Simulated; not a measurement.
The starting structures come from a database of crystals and need not be the phases stable at ambient conditions.

# Evanescent states of Al3BC (P6_3/mmc, not sure to be the ambient phase, 10 atoms a cell, 12.0 Å³ an atom) along the normal of (110)

The numbers are results of PBEsol (plane waves, PAW), not measurements.

The gap is the functional's own, uncorrected, and κ follows it; spin-orbit coupling is left out. Mid-gap values are interpolated between the computed energies.

Energies count from the valence-band top; κ is the least over a 6×4 mesh across the current.

```tsv
E (eV)	κ (1/Å)	where
0.03	0.036	Γ
0.07	0.062	Γ
0.12	…	Γ
0.17	…	Γ
0.23	…	Γ
0.28	…	Γ
0.33	0.049	Γ
0.38	0.025	Γ
```

Q: Fill in the missing entries.

A: 
- 0.12, κ (1/Å): 0.079
- 0.17, κ (1/Å): 0.084
- 0.23, κ (1/Å): 0.075
- 0.28, κ (1/Å): 0.064
